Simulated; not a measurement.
```xyz
32
Lattice="-6.2154 6.2154 6.2154 6.2154 -6.2154 6.2154 6.2154 6.2154 -6.2154" Properties=species:S:1:pos:R:3 pbc="T T T"
Pb     6.2154     3.1077    -3.1077
Pb     6.2154    -0.0019     0.0019
Sn     6.2154    -3.1077     3.1077
Pb     3.1058     6.2135    -3.1077
Pb     0.0000     0.0019    -0.0019
Pb     3.1058     3.1077    -0.0019
Pb     3.1096    -0.0019     3.1077
Pb     6.2154     3.1077     3.1077
Pb     3.1096    -3.1077     6.2135
Pb     0.0000     6.2135    -0.0019
Pb     0.0000     3.1077     3.1077
Pb     3.1096     6.2172     3.1077
Pb     0.0000     0.0019     6.2172
Pb     3.1058     3.1077     6.2172
Pb    -3.1096     6.2172     3.1077
Pb    -3.1058     3.1077     6.2172
Se     3.1077     0.0000     6.2154
Se    -3.1077     3.1077     3.1077
Se     3.1077     6.2154     0.0000
Se     0.0000     3.1077     6.2581
Se     3.1077     3.1077     3.1077
Se     0.0000     0.0427     9.3231
Se     0.0000     9.3231     0.0000
Se     3.1077     0.0000     0.0000
Se     0.0000     6.2154     3.1077
Se     3.1504    -3.1077     3.1077
Se     9.3231     0.0000     0.0000
Se     0.0000     3.1077    -0.0427
Se     3.0650     3.1077    -3.1077
Se     0.0000     0.0000     3.1077
Se     6.2154     3.1077     0.0000
Se     6.2154    -0.0427     3.1077
```

The mixing enthalpy is taken against the end members in the rock salt type (which need not be the stable form of SnSe), relaxed in the same cell and mesh, with SnSe held in the symmetric form, which may not be a minimum.

All values below come from PBE (plane waves to 420 eV, PAW). No spin–orbit coupling; with elements this heavy it can move edges by tenths of an eV. Its k-point mesh 3×3×3, Fermi–Dirac width 0.01 eV.

**Question.** Give the composition and order of this alloy cell, and its volume, bond lengths, mixing enthalpy and gap.

**Answer.** A 32-atom cell of (Pb,Sn)Se started in the rock salt structure, site fractions Pb 0.938, Sn 0.062, short-range order -0.07 among the nearest mixed sites (0 is random, a negative value favours unlike neighbours), space group Im-3m at the end, an ordered arrangement that its symmetry holds.
| Quantity | Value |
|---|---|
| volume per atom | 30.01 Å³ |
| Pb–Se bonds (within 1.22 times the sum of covalent radii) | 3.111 Å on average, from 3.106 to 3.150 (90) |
| Se–Sn bonds (within 1.22 times the sum of covalent radii) | 3.065 Å on average, from 3.065 to 3.065 (6) |
| mixing enthalpy per site of the mixed sublattice | 2 meV |
| departure of the mean lattice parameter from Vegard's line | under 0.15 %, inside the noise of the relaxations |
| PBE gap over the mesh and listed points off it | 0.21 eV |
